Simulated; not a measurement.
Cell and atoms of amorphous silicon oxide (Si₂₄O₄₉):

```
O49Si24
1.0
   10.32743     0.00000     0.00000
    0.00000    10.32743     0.00000
    0.00000     0.00000    10.32743
Si O
24 49
Direct
  0.32822   0.01640   0.07311
  0.41424   0.37881   0.81968
  0.81164   0.79706   0.10161
  0.54119   0.43707   0.58169
  0.47001   0.91780   0.38956
  0.55552   0.11677   0.19264
  0.91353   0.57946   0.90727
  0.18602   0.89344   0.32085
  0.01887   0.71575   0.64391
  0.58939   0.82502   0.70935
  0.83982   0.97242   0.64726
  0.28149   0.83310   0.74073
  0.93019   0.17246   0.85037
  0.08417   0.50507   0.13555
  0.97890   0.10148   0.39953
  0.53359   0.79056   0.00439
  0.30952   0.61745   0.97255
  0.84317   0.08874   0.11626
  0.64626   0.67440   0.48031
  0.71037   0.38748   0.80268
  0.22414   0.12968   0.82649
  0.95394   0.67850   0.34901
  0.44468   0.20224   0.42370
  0.16647   0.32704   0.35326
  0.68972   0.13044   0.11309
  0.43090   0.47204   0.69065
  0.55143   0.22289   0.30827
  0.88439   0.03711   0.78355
  0.00226   0.64066   0.50320
  0.55854   0.54223   0.46443
  0.42339   0.13867   0.10915
  0.89726   0.09837   0.26358
  0.91496   0.83449   0.63764
  0.68117   0.94717   0.65866
  0.86528   0.78004   0.25110
  0.98655   0.62418   0.77156
  0.16767   0.77182   0.64791
  0.23202   0.95177   0.18046
  0.82380   0.27820   0.80252
  0.92364   0.17215   0.00932
  0.29838   0.23872   0.37196
  0.09017   0.76923   0.31815
  0.24725   0.98970   0.75146
  0.27307   0.73476   0.86846
  0.20280   0.45114   0.44747
  0.10396   0.00453   0.39835
  0.14394   0.37106   0.20060
  0.65320   0.69835   0.63735
  0.88137   0.06222   0.52051
  0.98667   0.55619   0.25075
  0.45222   0.05160   0.47543
  0.57048   0.80273   0.42801
  0.60513   0.80336   0.86406
  0.33560   0.24082   0.79708
  0.04059   0.24734   0.40930
  0.20148   0.60468   0.08890
  0.32794   0.47003   0.91603
  0.65477   0.78280   0.10573
  0.78979   0.65381   0.41168
  0.56686   0.34921   0.86623
  0.49258   0.29541   0.53684
  0.08064   0.19513   0.80191
  0.45141   0.65852   0.03034
  0.88223   0.70533   0.99671
  0.85503   0.94183   0.06304
  0.42961   0.91015   0.01209
  0.43131   0.83272   0.68162
  0.68287   0.42021   0.65039
  0.32515   0.85413   0.38627
  0.53469   0.97101   0.25448
  0.00208   0.48247   0.99900
  0.77401   0.51180   0.87664
  0.22547   0.08295   0.97614
```

Methods: PBE, scalar-relativistic without spin-orbit coupling; r2SCAN, scalar-relativistic without spin-orbit coupling; HSE06, scalar-relativistic without spin-orbit coupling. Neutral PBE cell, which sets geometry, pressure and energy: sampling: a 2×2×2 Γ-centred mesh; Fermi-Dirac width 0.01 eV; collinear spin, started from moments on atoms. The usual formal charges leave 2 holes over, so the level spacing at the Fermi energy parts defect or band states and needn't be the band gap. In the spin-polarised cell the level spacing at the Fermi energy can part levels of unlike spin. Exact exchange is cut at the faces of this 10 Å cell, which leaves hybrid gaps a finite-size error.

A CHGNet melt-quench gave the starting glass, which DFT then relaxed. O atoms were pushed apart under 1.9 Å during the dynamics, to hinder bonds among them. The hot cell started wider than the set density and was brought back towards it in steps. It is the lowest in DFT energy of 2 quenches. It is a model cell: composition and starting density were chosen by hand, and all elements were melted together. No dispersion term was used. Its density started from a set value of 2.20 and ended at 2.20 g/cm³. The quench (nominally 400 K/ps over its main leg) was far faster than any real one, so the model tends to hold more defects than a real film. One small periodic cell is one sample of the glass; other quenches scatter about these values. The volume was held where the preparation left it.

Task: Give the pressure, the energy against reference phases and the spacing of the highest filled and lowest empty levels.

Result: 
- Pressure on a 2×2×2 Γ-centred mesh: -2.14 GPa
- Largest force and stress component on that mesh (the relaxation ran on the zone centre alone): 0.03 eV/Å and 5.0 GPa
- Energy relative to alpha cristobalite + O2 gas (lowest mix at this level among the phases computed, not always the ambient ones): 0.133 eV/atom
- Level spacing at the Fermi energy on a 2×2×2 Γ-centred mesh (PBE): 0.30 eV
- Level spacing at the Fermi energy at the zone centre (PBE): 0.30 eV
- Level spacing at the Fermi energy at the zone centre (r2SCAN): 0.72 eV
- Level spacing at the Fermi energy at the zone centre (HSE06): 1.65 eV
- Net moment: 0.00 μB (unpaired spins of both signs, a broken-symmetry state)

Task: At PBE and the zone centre, how localised are the states just below and above the Fermi level (participation number: the atoms over which a state spreads)?

Result: The highest filled state is spread over 1.7 atoms' worth, largest on O45, with weights by element (charge in smoothed Voronoi cells) O 0.97, Si 0.03. The lowest empty state is spread over 4.9 atoms' worth, largest on O59, with weights by element (charge in smoothed Voronoi cells) O 0.95, Si 0.05.

At PBE the levels at both edges of the gap are localised (band-tail or defect states).

Cut-offs for bonds: Si-Si 2.60 Å, Si-O 1.96 Å, O-O 1.58 Å. Two cations that share two anions don't count as bonded, nor two that share one unless they lie closer than Si-Si 2.38 Å.

A PBE run started with 1 μB on atoms that lack a bond or may hold spare charge kept moments and lay lower, so the cell was relaxed again with them.
